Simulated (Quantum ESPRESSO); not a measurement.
# Worked example: self-consistent single point of ScNiGe (Pnma, 12 atoms in the cell) in Quantum ESPRESSO

Level of theory: LDA (PZ), PSlibrary PAW (LDA) pseudopotentials (plane waves; Quantum ESPRESSO 7.5).

Input:

```fortran
&control
 calculation = 'scf',
 prefix = 'scf',
 outdir = './work',
 pseudo_dir = './',
 tprnfor = .true.,
 tstress = .true.,
/
&system
 ibrav = 0,
 nat = 12,
 ntyp = 3,
 ecutwfc = 55,
 ecutrho = 440,
 occupations = 'smearing',
 smearing = 'cold',
 degauss = 0.019992,
/
&electrons
 conv_thr = 1.0d-9,
/
ATOMIC_SPECIES
Sc    44.9559  Sc.pz-spn-kjpaw_psl.1.0.0.UPF
Ni    58.6934  Ni.pz-n-kjpaw_psl.1.0.0.UPF
Ge    72.6300  Ge.pz-n-kjpaw_psl.1.0.0.UPF
CELL_PARAMETERS angstrom
   6.3305040000     0.0000000000     0.0000000000
   0.0000000000     3.9811150000     0.0000000000
   0.0000000000     0.0000000000     6.8867810000
ATOMIC_POSITIONS alat
Sc    0.5063200000    0.4716585362    0.3185943305
Sc    0.4936800000    0.1572195121    0.7692781359
Sc    0.9936800000    0.1572195121    0.8625305637
Sc    0.0063200000    0.4716585362    0.2253419027
Ni    0.8115400000    0.4716585362    0.6303350645
Ni    0.1884600000    0.1572195121    0.4575374019
Ni    0.6884600000    0.1572195121    0.0863988313
Ni    0.3115400000    0.4716585362    1.0014736351
Ge    0.2033600000    0.4716585362    0.6444774065
Ge    0.7966400000    0.1572195121    0.4433950598
Ge    0.2966400000    0.1572195121    0.1005411733
Ge    0.7033600000    0.4716585362    0.9873312931
K_POINTS automatic
4 7 4  0 0 0
```

Output (repeated stretches shortened):

```
     file Sc.pz-spn-kjpaw_psl.1.0.0.UPF: wavefunction(s)  3S 3P 3D renormalized
     file Ni.pz-n-kjpaw_psl.1.0.0.UPF: wavefunction(s)  4S 3D renormalized
     Message from routine setup:
     using ibrav=0 with symmetry is DISCOURAGED, use correct ibrav instead
     G-vector sticks info
     --------------------
     sticks:   dense  smooth     PW     G-vecs:    dense   smooth      PW
     Sum        3153    1583    449               182463    64635    9841

     bravais-lattice index     =            0
     lattice parameter (alat)  =      11.9629  a.u.
     unit-cell volume          =    1171.2669 (a.u.)^3
     number of atoms/cell      =           12
     number of atomic types    =            3
     number of electrons       =       100.00
     number of Kohn-Sham states=           60
     kinetic-energy cutoff     =      55.0000  Ry
     charge density cutoff     =     440.0000  Ry
     scf convergence threshold =      1.0E-09
     mixing beta               =       0.7000
     number of iterations used =            8  plain     mixing
     Exchange-correlation= SLA  PZ   NOGX NOGC
                           (   1   1   0   0   0   0   0)

     crystal axes: (cart. coord. in units of alat)
               a(1) = (   1.000000   0.000000   0.000000 )
               a(2) = (   0.000000   0.628878   0.000000 )
               a(3) = (   0.000000   0.000000   1.087872 )

     reciprocal axes: (cart. coord. in units 2 pi/alat)
               b(1) = (  1.000000  0.000000  0.000000 )
               b(2) = (  0.000000  1.590133  0.000000 )
               b(3) = (  0.000000  0.000000  0.919225 )

     ./Sc.pz-spn-kjpaw_psl.1.0.0.UPF
     Pseudo is Projector augmented-wave + core cor, Zval = 11.0
     Shape of augmentation charge: PSQ
     Using radial grid of 1173 points,  6 beta functions with:
     Q(r) pseudized with 0 coefficients

     ./Ni.pz-n-kjpaw_psl.1.0.0.UPF
   [... lines left out ...]
         5        Ni     tau(   5) = (   0.8115400   0.4716585   0.6303351  )
         6        Ni     tau(   6) = (   0.1884600   0.1572195   0.4575374  )
         7        Ni     tau(   7) = (   0.6884600   0.1572195   0.0863988  )
         8        Ni     tau(   8) = (   0.3115400   0.4716585   1.0014736  )
         9        Ge     tau(   9) = (   0.2033600   0.4716585   0.6444774  )
        10        Ge     tau(  10) = (   0.7966400   0.1572195   0.4433951  )
        11        Ge     tau(  11) = (   0.2966400   0.1572195   0.1005412  )
        12        Ge     tau(  12) = (   0.7033600   0.4716585   0.9873313  )

     number of k points=    36  Marzari-Vanderbilt smearing, width (Ry)=  0.0200
                       cart. coord. in units 2pi/alat
        k(    1) = (   0.0000000   0.0000000   0.0000000), wk =   0.0178571
        k(    2) = (   0.0000000   0.0000000   0.2298063), wk =   0.0357143
        k(    3) = (   0.0000000   0.0000000  -0.4596127), wk =   0.0178571
   [... 33 lines left out ...]

     Dense  grid:   182463 G-vectors     FFT dimensions: (  80,  54,  90)

     Smooth grid:    64635 G-vectors     FFT dimensions: (  60,  36,  64)

     Initial potential from superposition of free atoms

     starting charge      99.9880, renormalised to     100.0000
     Self-consistent Calculation

     iteration #  1     ecut=    55.00 Ry     beta= 0.70
     Davidson diagonalization with overlap
     ethr =  1.00E-02,  avg # of iterations =  2.0

     total energy              =   -1968.24259948 Ry
     estimated scf accuracy    <       2.74112090 Ry

     iteration #  2     ecut=    55.00 Ry     beta= 0.70
     Davidson diagonalization with overlap
     c_bands:  2 eigenvalues not converged
     c_bands:  1 eigenvalues not converged
     c_bands:  1 eigenvalues not converged
     c_bands:  2 eigenvalues not converged
     c_bands:  2 eigenvalues not converged
     c_bands:  1 eigenvalues not converged
     c_bands:  1 eigenvalues not converged
     c_bands:  4 eigenvalues not converged
     c_bands:  1 eigenvalues not converged
     c_bands:  1 eigenvalues not converged
     c_bands:  1 eigenvalues not converged
     c_bands:  4 eigenvalues not converged
     ethr =  2.74E-03,  avg # of iterations = 18.0

     total energy              =   -1957.08326235 Ry
     estimated scf accuracy    <     233.10108290 Ry

     iteration #  3     ecut=    55.00 Ry     beta= 0.70
     Davidson diagonalization with overlap
     ethr =  2.74E-03,  avg # of iterations = 13.6

     total energy              =   -1970.40871629 Ry
     estimated scf accuracy    <       0.39942668 Ry

   [... 18 blocks of this kind left out ...]

     iteration # 22     ecut=    55.00 Ry     beta= 0.70
     Davidson diagonalization with overlap
     ethr =  1.18E-12,  avg # of iterations =  5.9

     total energy              =   -1970.45654088 Ry
     estimated scf accuracy    <          1.4E-09 Ry

     iteration # 23     ecut=    55.00 Ry     beta= 0.70
     Davidson diagonalization with overlap
     ethr =  1.18E-12,  avg # of iterations =  1.5
     End of self-consistent calculation

          k = 0.0000 0.0000 0.0000 (  8067 PWs)   bands (ev):

   -36.5483 -36.5374 -36.5209 -36.5107 -15.6685 -15.6419 -15.5517 -15.5166
   -15.4824 -15.4493 -15.4473 -15.4470 -15.4281 -15.4133 -15.3923 -15.3773
     0.8881   2.7350   3.2277   3.2343   6.6388   7.1500   8.0209   8.1617
     8.2691   8.2946   8.8703   8.9172   9.0462   9.2395   9.3023   9.3250
     9.6575   9.6797   9.7896   9.8938   9.9022  10.0644  10.1607  10.2493
    10.3458  10.3480  10.4179  10.9463  11.1418  11.1955  11.3672  11.5130
    11.9349  12.6587  12.6710  13.4644  13.5354  13.7247  14.0531  14.1724
    14.1878  14.3589  14.4471  14.7874

          k = 0.0000 0.0000 0.2298 (  8065 PWs)   bands (ev):

   -36.5470 -36.5396 -36.5188 -36.5118 -15.6646 -15.6458 -15.5432 -15.5162
   -15.4793 -15.4595 -15.4520 -15.4351 -15.4349 -15.4162 -15.3899 -15.3794
     1.0684   2.2563   3.2806   3.3856   6.7103   7.6429   7.7899   8.0085
     8.2682   8.3526   8.8151   8.9332   8.9436   9.1447   9.2911   9.3396
     9.6920   9.7530   9.8220   9.8553   9.9245  10.1561  10.1633  10.2436
    10.3615  10.4079  10.6475  10.7633  11.1400  11.2858  11.4930  11.4971
    11.9338  12.6308  12.6575  12.8658  12.8972  13.4300  13.8987  14.0694
    14.3010  14.4202  14.5924  15.0789

   [... 34 blocks of this kind left out ...]

     the Fermi energy is    12.1324 ev

!    total energy              =   -1970.45654088 Ry
     estimated scf accuracy    <          6.9E-10 Ry
     smearing contrib. (-TS)   =       0.00207136 Ry
     internal energy E=F+TS    =   -1970.45861223 Ry

     The total energy is F=E-TS. E is the sum of the following terms:
     one-electron contribution =    -194.68544514 Ry
     hartree contribution      =     183.91172131 Ry
     xc contribution           =    -261.33768285 Ry
     ewald contribution        =    -560.32236283 Ry
     one-center paw contrib.   =   -1138.02484272 Ry

     convergence has been achieved in  23 iterations

     Forces acting on atoms (cartesian axes, Ry/au):

     atom    1 type  1   force =     0.00000847   -0.00000000    0.00256019
     atom    2 type  1   force =    -0.00000847    0.00000000   -0.00256019
     atom    3 type  1   force =    -0.00000847    0.00000000    0.00256019
     atom    4 type  1   force =     0.00000847    0.00000000   -0.00256019
     atom    5 type  2   force =    -0.00190126    0.00000000    0.00264549
     atom    6 type  2   force =     0.00190126    0.00000000   -0.00264549
     atom    7 type  2   force =     0.00190126   -0.00000000    0.00264549
     atom    8 type  2   force =    -0.00190126    0.00000000   -0.00264549
     atom    9 type  3   force =     0.00162553    0.00000000    0.00242269
     atom   10 type  3   force =    -0.00162553    0.00000000   -0.00242269
     atom   11 type  3   force =    -0.00162553   -0.00000000    0.00242269
     atom   12 type  3   force =     0.00162553    0.00000000   -0.00242269

     Total force =     0.010135     Total SCF correction =     0.000017

          total   stress  (Ry/bohr**3)                   (kbar)     P=       24.29
   0.00007283   0.00000000   0.00000000           10.71        0.00        0.00
   0.00000000   0.00023777   0.00000000            0.00       34.98        0.00
   0.00000000   0.00000000   0.00018481            0.00        0.00       27.19

   JOB DONE.
```

The run converged in 23 iterations.

The starting cell comes from a database of computed structures (which also holds hypothetical and non-ambient phases and stackings), without a prior relaxation at this level. Its lattice was rescaled by a random factor within 2.5 % of one. Spin polarisation is off.

Cost on one core of a shared machine: roughly 20 min.
